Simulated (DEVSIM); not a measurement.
Structure: abrupt In0.49Ga0.51P p-n junction, at 300 K.

```
layer (left to right)       material  thickness (μm)  Nd (cm⁻³)  Na (cm⁻³)  τn (s)  τp (s)
---------------------  -------------  --------------  ---------  ---------  ------  ------
1                      In0.49Ga0.51P           0.260          -       9e17  3.6e-9  3.6e-9
2                      In0.49Ga0.51P            1.80     2.5e14          -  3.6e-9  3.6e-9
```

Left contact: ohmic. Right contact: ohmic. Voltage is applied to the left contact. Recombination: SRH at mid-gap, radiative. Mobility is μmin + (μ − μmin)/(1 + (N/Nref)^α).

Constants are typed, rounded textbook-type inputs, not results; the design itself was drawn at random and stands for no fabricated device. Values at 300 K.

| parameter | In0.49Ga0.51P |
|---|---|
| gap (eV) | 1.89 |
| affinity (eV) | 4 |
| permittivity | 11.8 |
| Nc (cm⁻³) | 9e17 |
| Nv (cm⁻³) | 1.3e19 |
| μn (cm²/Vs) | 1500 |
| μp (cm²/Vs) | 80 |
| μn,min | 400 |
| μp,min | 15 |
| Nref,n | 2e16 |
| Nref,p | 1.5e17 |
| αn | 0.7 |
| αp | 0.8 |
| B (cm³/s) | 1e-10 |

Simulated with DEVSIM: 1D drift-diffusion, Boltzmann statistics, complete ionisation; no tunnelling, impact ionisation, image-force lowering or self-heating.

Problem. Tabulate band edges, carrier densities and field at zero bias.

Solution. Energies count from the Fermi level of the right contact; mesh points crowd at the junctions.

| x (μm) | Ec (eV) | Ev (eV) | n (cm⁻³) | p (cm⁻³) | field (V/cm) |
|---|---|---|---|---|---|
| 0.000 | 1.821 | -0.069 | < 1e2 | 9.0e17 | ≈ 0 |
| 0.01449 | 1.821 | -0.069 | < 1e2 | 9.0e17 | ≈ 0 |
| 0.03826 | 1.821 | -0.069 | < 1e2 | 9.0e17 | ≈ 0 |
| 0.07141 | 1.821 | -0.069 | < 1e2 | 9.0e17 | ≈ 0 |
| 0.1451 | 1.821 | -0.069 | < 1e2 | 9.0e17 | ≈ 0 |
| 0.1925 | 1.821 | -0.069 | < 1e2 | 9.0e17 | ≈ 0 |
| 0.2265 | 1.821 | -0.069 | < 1e2 | 9.0e17 | -36 |
| 0.2525 | 1.815 | -0.075 | < 1e2 | 7.2e17 | -13000 |
| 0.2666 | 1.766 | -0.124 | < 1e2 | 1.1e17 | -32000 |
| 0.2858 | 1.723 | -0.167 | < 1e2 | 2.0e16 | -17000 |
| 0.3199 | 1.674 | -0.216 | < 1e2 | 3.1e15 | -13000 |
| 0.3949 | 1.585 | -0.305 | < 1e2 | 9.8e13 | -11000 |
| 0.5027 | 1.464 | -0.426 | < 1e2 | 9.0e11 | -11000 |
| 0.6660 | 1.289 | -0.601 | < 1e2 | 1.0e9 | -10000 |
| 1.081 | 0.890 | -1.000 | 990 | 210 | -8800 |
| 1.438 | 0.601 | -1.289 | 7.2e7 | < 1e2 | -7400 |
| 1.699 | 0.420 | -1.470 | 7.9e10 | < 1e2 | -6400 |
| 1.845 | 0.330 | -1.560 | 2.6e12 | < 1e2 | -5900 |
| 1.963 | 0.263 | -1.627 | 3.4e13 | < 1e2 | -5400 |
| 2.009 | 0.239 | -1.651 | 8.8e13 | < 1e2 | -5300 |
| 2.038 | 0.223 | -1.667 | 1.6e14 | < 1e2 | -5300 |
| 2.060 | 0.212 | -1.678 | 2.5e14 | < 1e2 | -5200 |
